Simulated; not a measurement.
Terminations of the (110) face of beta Ga2O3 against the chemical potential of O. Δμ(O) runs from -3.04 eV (Ga-rich) to 0 (O-rich), a span set by the bulk's formation energy; reservoirs: alpha gallium, ½ O2(g). Values are surface energies in J/m², without vibrational terms. Labels give the top and bottom planes; other terminations than these are not in the comparison.

Method: PBE (plane waves to 420 eV, PAW).

Terminations: Ga + O / Ga + O (stoichiometric); Ga / Ga (excess 1.33 Ga).

Task: Which termination is lowest at each limit, and at what surface energy?

Result: Ga-rich: Ga + O / Ga + O (stoichiometric), 1.33 J/m²; O-rich: Ga + O / Ga + O (stoichiometric), 1.33 J/m².
